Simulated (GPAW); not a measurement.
A short convergence ladder for Ca (Fm-3m, 1 atom in the cell)

```
Ca
1.0
    0.00000     2.79837     2.79837
    2.79837     0.00000     2.79837
    2.79837     2.79837     0.00000
Ca
1
Direct
  0.00000   0.00000   0.00000
```

Base method: PBEsol, GPAW PAW datasets PBEsol (made by gpaw-setup) (plane waves; GPAW).

Base settings: mode = pw; ecut = 600 eV; xc = PBEsol; kpts = 8 8 8; mesh shift (steps) = 0 0 0; occupations.name = methfessel-paxton; occupations.width = 0.1 eV; occupations.order = 0; nbands = -5; convergence.forces = 0.001 eV/Å.

The count of work is k-points × plane waves × bands × iterations; it is no time. Core times come from one kind of shared machine, to one figure; runs under 30 s give none.

**The size of a vacancy's supercell**

On Ca (Fm-3m, 2 atoms in the cell), and larger cells.

Steps: 2 x 1 x 1 supercell, one Ca atom taken out, nothing relaxed; 2 x 2 x 1 supercell, one Ca atom taken out, nothing relaxed; and so on, with the mesh thinned in proportion.

Only quantities that move along the ladder and can be compared are tabulated.

| atoms | unrelaxed vacancy energy (eV) | count of work / last | core time / last (rough) |
|---|---|---|---|
| 2 | 0.761 | 0.57 | 0.4 |
| 4 | 1.132 | 1.4 | 0.9 |
| 8 | 1.317 | 1.0 | 1 |

Smallest size that holds the unrelaxed vacancy energy within 0.1 eV: not settled: the last two steps still differ by 0.18 eV, over half the tolerance, so the ladder does not show it.

On the base run: the starting cell has typed, rounded lattice constants, without a prior relaxation at this level. Its lattice was rescaled by up to half a per cent.
